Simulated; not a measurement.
Starting geometry of a relaxation of a model of amorphous Si₂₈C₁₆N₂₄H₈, as a relaxation without the moments of this run left it. It is a model cell: composition and starting density were chosen by hand, and all elements were melted together.

```
C4H2N6Si7
1.0
    9.82927     0.00000     0.00000
    0.00000     9.82927     0.00000
    0.00000     0.00000     9.82927
Si C N H
28 16 24 8
Direct
  0.92842   0.78320   0.98493
  0.99107   0.28854   0.60573
  0.23933   0.44743   0.59294
  0.47112   0.22910   0.31952
  0.74546   0.89417   0.48618
  0.10258   0.74322   0.18244
  0.66300   0.36129   0.70375
  0.70463   0.35406   0.27113
  0.67252   0.55457   0.98037
  0.66150   0.07522   0.84508
  0.00378   0.74879   0.48118
  0.31974   0.17691   0.49328
  0.91895   0.05581   0.37124
  0.75807   0.61885   0.61208
  0.28992   0.52768   0.90338
  0.50775   0.52669   0.45861
  0.28979   0.84858   0.41115
  0.90013   0.09508   0.92696
  0.90987   0.33846   0.11426
  0.49209   0.87942   0.26499
  0.40254   0.26208   0.78266
  0.03705   0.60622   0.75467
  0.97437   0.50917   0.39386
  0.17390   0.05621   0.24749
  0.50641   0.94552   0.98549
  0.03526   0.27721   0.84944
  0.66133   0.83072   0.79329
  0.09954   0.85880   0.79035
  0.53793   0.77206   0.10435
  0.34825   0.00009   0.88380
  0.44846   0.43620   0.85721
  0.16759   0.64685   0.01383
  0.27741   0.91010   0.80523
  0.67564   0.90748   0.31567
  0.32800   0.14364   0.91644
  0.35885   0.12201   0.17196
  0.79036   0.67124   0.88401
  0.15543   0.13699   0.42364
  0.33383   0.19915   0.04550
  0.92262   0.14747   0.10490
  0.04010   0.39569   0.99475
  0.15493   0.48583   0.03270
  0.72758   0.05525   0.36235
  0.65430   0.16679   0.28547
  0.54696   0.39949   0.33633
  0.07499   0.70285   0.90602
  0.85211   0.59264   0.76690
  0.06781   0.65100   0.33096
  0.34332   0.53495   0.49489
  0.62982   0.49846   0.59417
  0.57433   0.65050   0.08848
  0.72806   0.39656   0.08453
  0.70227   0.78975   0.62287
  0.81165   0.28651   0.62766
  0.92234   0.89851   0.45138
  0.18727   0.51019   0.75463
  0.30647   0.28134   0.63551
  0.02673   0.15630   0.48079
  0.88121   0.40295   0.28534
  0.06216   0.75096   0.65093
  0.87321   0.62102   0.48411
  0.57214   0.20835   0.74408
  0.18920   0.88020   0.25186
  0.06910   0.42736   0.52467
  0.58900   0.45267   0.86128
  0.96898   0.93411   0.88646
  0.43755   0.00356   0.14602
  0.99588   0.08113   0.20873
  0.65175   0.12666   0.17998
  0.19473   0.46700   0.13559
  0.32213   0.30886   0.05482
  0.33553   0.81912   0.77455
  0.77981   0.18815   0.60859
  0.73981   0.86085   0.23608
  0.67813   0.32440   0.02705
  0.56184   0.65646   0.39958
```

All values below come from PBE, scalar-relativistic without spin-orbit coupling (plane waves to 420 eV, PAW). Sampling: the zone centre alone; Fermi-Dirac width 0.01 eV; collinear spin, started from moments on atoms (at the end a net moment of 0.0 μB, with unpaired spins of both signs, a broken-symmetry state; no other order was tried). The cell is held.

Cut-offs for bonds: Si-Si 2.60 Å, Si-C 2.19 Å, Si-N 2.12 Å, Si-H 1.70 Å, C-C 1.78 Å, C-N 1.70 Å, C-H 1.32 Å, N-N 1.70 Å, N-H 1.26 Å, H-H 0.90 Å. Two cations that share two anions don't count as bonded, nor two that share one unless they lie closer than Si-Si 2.38 Å, Si-C 2.00 Å, C-C 1.63 Å.

What does the relaxation do?

The energy falls by less than 1 meV/atom in 5 steps, and the largest force component goes from 0.26 to 0.024 eV/Å. The run converged. Stress components of up to 4.2 GPa stay. Mean coordination at one set of cut-offs (metal atoms count anions alone where O, N, F or Cl are present): Si 3.71 to 3.75, C 3.38 to 3.44, N 3.00 to 3.00, H 1.00 to 1.00. The rise for Si and C comes from one stretched Si-C pair that shortens slightly and so passes just under the cut-off of 2.19 Å; it's no new bond.

Which 12 atoms move most, and how (Å, apart from the cell's own change and a common shift)?


```tsv
atom	dx	dy	dz
H72	-0.01	-0.04	0.07
N65	-0.01	0.05	-0.03
N56	0.02	0.05	-0.03
Si27	0.04	-0.01	0.02
C41	-0.02	0.01	-0.04
C31	-0.01	-0.02	0.03
Si26	-0.03	-0.01	-0.02
H70	-0.01	-0.02	-0.03
C33	0.01	-0.02	0.03
H73	0.01	0.00	0.03
C42	0.00	-0.01	-0.03
N45	0.00	0.00	-0.03
```
